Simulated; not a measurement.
Se on the Zn site (broken-bond start) in zinc-blende ZnSe (start: the Zn site; started 0.95 Å off site, one bond broken; 64-site cell, 2×2×2 shifted sampling). All values below come from PBE, PAW (plane waves to 420 eV). Total energies of the localised charge states, counted from that of charge +1, and their image corrections (point charge with alignment); the host's valence-band maximum lies at 6.305 eV on the cells' energy zero and its gap is 1.15 eV.

| charge | moment (μB) | E − E(first) (eV) | correction (eV) |
|---|---|---|---|
| +1 | 1.0 | 0.000 | 0.199 |
| 0 | not spin-polarised | 6.780 | 0.000 |

Derive the transition levels above the valence-band maximum and say which of them are thermodynamic.

A level is the Fermi energy at which two charges have equal formation energy: ε(q/q′) = [E(q′) + corr(q′) − E(q) − corr(q)] / (q − q′) − E_VBM.
ε(+1/0) = [(6.780 + 0.000) − (0.000 + 0.199)] / 1 − 6.305 = 0.28 eV
Thermodynamic levels at least 0.1 eV inside the gap: (+1/0) at 0.28 eV. They hold to tenths of an eV in this cell. Charges with a result: +1, 0, −1. Others weren't obtained, and one of them could lie lower, also by skipping a charge. Charge −1 has its level within 0.1 eV of a band edge or past it. The geometries come from one start. Flagged in the runs: a strain field that reaches the edge of the cell.
